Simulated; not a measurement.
CH4 on graphene, one in a 3x3 cell, energies for each (47.4 Å²). Energies are against CH4(g), without zero-point or thermal terms; each row is named by its start.

These are PBE with D3(BJ) dispersion (plane waves to 420 eV, PAW) values and carry that method's errors.

Set-up: 23 atoms; mesh 4x4x1; 0.05 eV smearing; dipole correction on; 1 atoms held, the rest relaxed; each run with such symmetry as its start has; no spin, no spin-orbit, no U.

A negative adsorption energy means that the adsorbate is more stable on the surface than in its reference. Heights count from the host atoms within 0.3 Å of the top one.

```tsv
starting site	E_ads (eV)	height (Å)	nearest host atom (Å)	bonded to	Δ work function (eV)	lateral drift (Å)
top C	-0.14	3.41	C 3.42	none within bonding distance	0.02	0.0
midway between a C atom and the ring centre	-0.14	3.41	C 3.47	none within bonding distance	0.02	0.1
hollow C-C-C-C-C-C	-0.14	3.45	C 3.73	none within bonding distance	0.02	0.0
```
